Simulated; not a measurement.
Base system: an 8-atom supercell of ZnO in the wurtzite structure (space group P6_3mc, No. 186) at its relaxed geometry.

```xyz
8
Lattice="4.8446 -2.7970 0.0000 1.6149 2.7970 0.0000 0.0000 0.0000 5.2148" Properties=species:S:1:pos:R:3 pbc="T T T"
Zn     1.6149     0.9323     0.0106
Zn     4.8446     0.9323     0.0106
Zn     4.8446    -0.9323     2.6180
Zn     3.2298     1.8647     2.6180
O      1.6149     0.9323     3.2496
O      4.8446     0.9323     3.2496
O      4.8446    -0.9323     0.6422
O      3.2298     1.8647     0.6422
```

Computed with PBEsol (PAW, no spin-orbit coupling).

Now apply this change: one Zn atom is added in an open site, starting 2.06 Å from the nearest host atom, atoms relaxed at fixed cell, starting from a slightly rattled geometry.

Question: Predict the new final site of the added atom.

Answer: The final site of the added atom amounts to 4 O at 2.00–2.13 Å.

Question: What happens to the largest displacement of a host atom from its site in the perfect cell?

Answer: The largest displacement of a host atom from its site in the perfect cell amounts to 1.65 Å.

The cell is small, so the values are those of an ordered compound at a high defect concentration; dilute-limit values will differ. Starting moments died away, as expected for filled Zn d shells. The defect cell is spin-polarised and ends with 0.0 μB.
